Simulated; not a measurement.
```
CELL_PARAMETERS angstrom
     -0.00011     5.60076     5.60045
      5.60076    -0.00011     5.60045
      5.60064     5.60064     0.00001
ATOMIC_POSITIONS crystal
  Ge 0.99859 0.99822 0.99836
  Si 0.00334 0.99698 0.50301
  Si 0.00336 0.50313 0.99698
  Ge 0.00468 0.49837 0.49833
  Si 0.50147 0.00165 0.00161
  Si 0.49673 0.00308 0.49696
  Ge 0.49667 0.49682 0.00317
  Ge 0.49518 0.50175 0.50163
  Ge 0.12678 0.12641 0.12664
  Si 0.12802 0.12166 0.62199
  Si 0.12335 0.62353 0.12339
  Si 0.12192 0.62827 0.62804
  Si 0.62187 0.12164 0.12802
  Ge 0.62663 0.12032 0.62667
  Ge 0.62818 0.62833 0.12183
  Ge 0.62325 0.62982 0.62337
```

The mixing enthalpy is taken against the end members in the diamond type, relaxed in the same cell and mesh.

Levels used, each named beside its values: PBE (plane waves to 420 eV, PAW); HSE06 (plane waves to 420 eV, PAW). Geometries and values that name no level are of the first. No spin–orbit coupling; PBE gaps are too small against experiment. Its k-point mesh 4×4×4, Fermi–Dirac width 0.01 eV. HSE06 ran on meshes of its own (3×3×3); its edges and gaps are taken over the mesh and over extra points off it, mostly where PBE has its edges.

**Question.** Give the composition and order of this alloy cell, and its volume, bond lengths, mixing enthalpy and gap.

**Answer.** A 16-atom cell of (Si,Ge) started in the diamond structure, site fractions Si 0.500, Ge 0.500, short-range order -0.12 in the first shell of the mixed sites (0 is random, a negative value favours unlike neighbours), space group C2 at the end.
* **volume per atom**: 21.96 Å³
* **Ge–Si bonds**: 2.428 Å on average, from 2.414 to 2.438 (18)
* **Ge–Ge bonds**: 2.464 Å on average, from 2.444 to 2.488 (7)
* **Si–Si bonds**: 2.381 Å on average, from 2.372 to 2.386 (7)
* **mixing enthalpy per site of the mixed sublattice**: 18 meV
* **departure of the mean lattice parameter from Vegard's line**: -0.3 %
* **PBE gap over the mesh and listed points off it**: 0.28 eV
* **HSE06 gap (3×3×3 mesh)**: 0.87 eV
